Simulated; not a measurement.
An input (LDA, without spin-orbit coupling):

Input:
```yaml
crystal:
  lattice:
    - [0, 2.4098998114, 2.4219493105]
    - [2.4098998114, 0, 2.4219493105]
    - [2.4098998114, 2.4098998114, 0]
  atoms:
    - { symbol: Y, position: [0, 0, 0] }
    - { symbol: N, position: [0.5, 0.5, 0.5] }
basis: { ecutwfc: 420, ecutrho_ratio: 4, xc_grid: 2, fft_grid_basis: typed }
kpoints: { mp_grid: { grid: [12, 12, 12] } }
hamiltonian:
  xc: lda
  dispersion: none
  pseudopotentials: { kind: paw }
scf: { occupations: { method: fermi_dirac, width: 0.05 }, convergence: { dr2_threshold: 0.0000000002 } }
relax: { f_tol: 0.005, max_steps: 50 }
output: { forces: true, stress: true }
checkpoint: { write: state.ck, write_every: 1000 }
```

**Question.** Which symmetry and how many k-points will the program report, and about how many plane waves at Γ?

**Answer.** Space group I4/mmm (ITA 139) with 16 operations, k-points 163 of 1728, and 537 plane waves at Γ.

**Question.** And the final pressure?

**Answer.** -0.89 GPa (compression positive).

The cells carry an imposed strain or load. Whether these cells are dynamically stable was not tested. All final runs are without spin polarisation. The cell was made from YN in the rock salt structure (space group Fm-3m, No. 225) by this change: uniaxial strain ε_zz = +0.50 %.
